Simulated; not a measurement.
## Response to strain in KZnF3

Start from KZnF$_{3}$ in the cubic perovskite structure (space group Pm-3m, No. 221; a = 4.052 Å). Axes: x, y, z lie along the cube axes.

Strains are applied to the cell and any free atomic positions relax; under biaxial strain the out-of-plane vector relaxes too.

Level of theory: Kohn–Sham DFT with the PBEsol functional, run with PAW and 420 eV plane waves, no spin-orbit coupling.

Notes on the quantities. pressure: mean of the normal stresses, compression positive; energy relative to the base: free energy F.

| case | pressure | out-of-plane strain | energy relative to the base |
|---|---|---|---|
| base | 0.01 GPa | – | 0 meV/atom |
| biaxial strain −3.00 %, plane normal [001], relaxed out of plane | 3.50 GPa | +2.55 % | +12 meV/atom |
| biaxial strain −2.40 %, plane normal [001], relaxed out of plane | … | … | +7.8 meV/atom |
| biaxial strain −1.80 %, plane normal [001], relaxed out of plane | 1.96 GPa | +1.47 % | … |
| biaxial strain −0.60 %, plane normal [001], relaxed out of plane | 0.61 GPa | +0.47 % | +0.5 meV/atom |

**Question.** Complete the table.

**Answer.** 
- biaxial strain −2.40 %, plane normal [001], relaxed out of plane, pressure: 2.70 GPa
- biaxial strain −2.40 %, plane normal [001], relaxed out of plane, out-of-plane strain: +2.00 %
- biaxial strain −1.80 %, plane normal [001], relaxed out of plane, energy relative to the base: +4.3 meV/atom

Stability against distortions was not tested. Many cubic perovskites are stable only at high temperature; tilts and polar distortions were not tested.
